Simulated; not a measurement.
Input and output of a self-consistent single point for GaAs (R3m, 2 atoms in the cell) (unnamed code).

Method of the run: PBEsol, default PAW files made with PBE (plane waves; the unnamed code).

```
CELL_PARAMETERS angstrom
      0.00000     2.83913     2.83913
      2.83913     0.00000     2.83913
      2.83913     2.83913     0.00000
ATOMIC_POSITIONS crystal
  Ga 0.00508 0.00508 0.00508
  As 0.25000 0.25000 0.25000
```

Reference input (self-consistent single point, DFT, PBEsol, plane waves, default PAW files made with PBE): basis.ecutwfc = 30.9 Ry; kpoints.mp_grid.grid = 8 8 8; hamiltonian.xc = pbesol; hamiltonian.pseudopotentials = {kind: paw} (the program's default PAW files); scf.occupations.method = fermi_dirac; scf.occupations.width = 0.0015 Ry. This run's input differs from it in these lines:

Unnamed-code input:
```diff
@@ -16,3 +16,3 @@
 scf:
-  occupations: { method: fermi_dirac, width: 0.0015 Ry }
+  occupations: { method: fermi_dirac, width: 0.0735 Ry }
 output:
```

Output (repeated stretches shortened):

```
SCF iter   1: F=—  HF=-8557.654398 eV  |F-HF|=—  |Δ(HF+E_count)|=         —  Δρ=9.51e-3  dr2=6.36e-2  ethr=1.77e-3  ⟨swp⟩=5.4  Hψ=7308  notcnv=0
all-band conjugate gradients solve this SCF's bands
preconditioner: auto → Kerker (q_TF=auto, 2.514 Å⁻¹)
SCF iter   2: F=—  HF=-8557.643522 eV  |F-HF|=—  |Δ(HF+E_count)|=   1.09e-2  Δρ=6.30e-3  dr2=2.66e-2  ethr=2.27e-4  ⟨swp⟩=1.0  Hψ=2145  notcnv=0
   [... lines left out ...]
SCF iter   6: F=—  HF=-8557.638531 eV  |F-HF|=—  |Δ(HF+E_count)|=   6.03e-5  Δρ=1.46e-4  dr2=1.08e-5  ethr=6.79e-7  ⟨swp⟩=2.0  Hψ=2249  notcnv=0
SCF iter   7: F=—  HF=-8557.638532 eV  |F-HF|=—  |Δ(HF+E_count)|=   1.35e-7  Δρ=1.54e-4  dr2=5.48e-6  ethr=3.87e-8  ⟨swp⟩=2.0  Hψ=2633  notcnv=0
SCF iter   8: F=—  HF=-8557.638528 eV  |F-HF|=—  |Δ(HF+E_count)|=   3.39e-6  Δρ=2.40e-5  dr2=1.72e-7  ethr=1.96e-8  ⟨swp⟩=2.0  Hψ=2517  notcnv=0
SCF iter   9: F=-8557.638528 eV  HF=-8557.638528 eV  |F-HF|=1.19e-8  |Δ(HF+E_count)|=   1.09e-8  Δρ=6.95e-6  dr2=1.57e-8  ethr=3.57e-10  ⟨swp⟩=5.1  Hψ=6824  notcnv=0
SCF 1 converged in 9 iterations: F = -8557.638528 eV  dr2 = 1.57e-8
Free energy (F): -8557.638528 eV
Internal energy: -8555.352970 eV  (E = F + TS)
E sigma→0 (E₀):  -8556.495749 eV
Entropy (-TS):   -2.285558 eV (-1142.779 meV/atom)
Fermi energy:    8.257400 eV
--- Forces (eV/Å), atoms counted from 1 ---
  atom   1  Ga    -0.21881244    -0.21881244    -0.21881244
  atom   2  As     0.21880851     0.21880851     0.21880851
--- Stress (GPa, compression-positive) ---
        3.900124       0.949061       0.949061
        0.949061       3.900124       0.949061
        0.949061       0.949061       3.900124
  P = ⅓ Tr σ = 3.9001 GPa (39.001 kbar)
  The stress holds the Pulay correction. Without it, at fixed plane waves, as pw.x and ABINIT print it: P = 3.8696 GPa
```

The run converged in 9 iterations. Against the reference run the free energy drops by 398 meV/atom, the pressure goes from -0.63 to 3.90 GPa and the largest force goes from 0.484 to 0.379 eV/Å.

The starting cell has typed, rounded lattice constants, without a prior relaxation at this level. Its lattice was rescaled by up to half a per cent. One atom was moved a little off its site on purpose. The pressure of about 4 GPa comes from the very wide smearing (0.0735 Ry, about 1 eV), not from a strongly compressed cell: at the reference width the same cell has -0.63 GPa. The unnamed code's pressure includes its estimate of the finite-basis (Pulay) stress. A gap is left out here, as mesh or smearing make it unsure.
